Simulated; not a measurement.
We consider NdIn3 (Pm-3m, No. 221; structure not from a measured cell), described by PBEsol (plane waves, PAW).

Settings: plane-wave cutoff 500 eV, 12×12×12 k mesh, Fermi–Dirac smearing 0.1 eV, spin-polarised start, scalar-relativistic PAW data made under PBE.

Cell (relaxed at this level):

```cif
data_In3Nd
_chemical_formula_sum 'Nd1 In3'
_space_group_name_H-M_alt 'P 1'
_space_group_IT_number 1
_cell_length_a 4.62638
_cell_length_b 4.62638
_cell_length_c 4.62638
_cell_angle_alpha 90.000
_cell_angle_beta 90.000
_cell_angle_gamma 90.000
loop_
_space_group_symop_operation_xyz
  'x, y, z'
loop_
_atom_site_label
_atom_site_type_symbol
_atom_site_fract_x
_atom_site_fract_y
_atom_site_fract_z
_atom_site_occupancy
Nd1 Nd 0.00000 0.00000 0.00000 1
In1 In 0.50000 0.00000 0.50000 1
In2 In 0.00000 0.50000 0.50000 1
In3 In 0.50000 0.50000 0.00000 1
```

Estimate the magnetic moment (largest site, within a sphere) that the calculation returns.


- magnetic moment (largest site, within a sphere): 3.32 μB

The run finds no gap.

Note: the magnetic order was assumed, not searched for or taken from measurement; the relaxation could not lower the start's symmetry, so the cell can be a saddle point above a distorted one; the 4f shell is treated without U or exact exchange, so its levels and filling can be wrong.

Moments are spin moments.

Spin–orbit coupling is not included.

Computed values are for the static lattice.

Cost on a shared machine: around 6 core-minutes (rough).
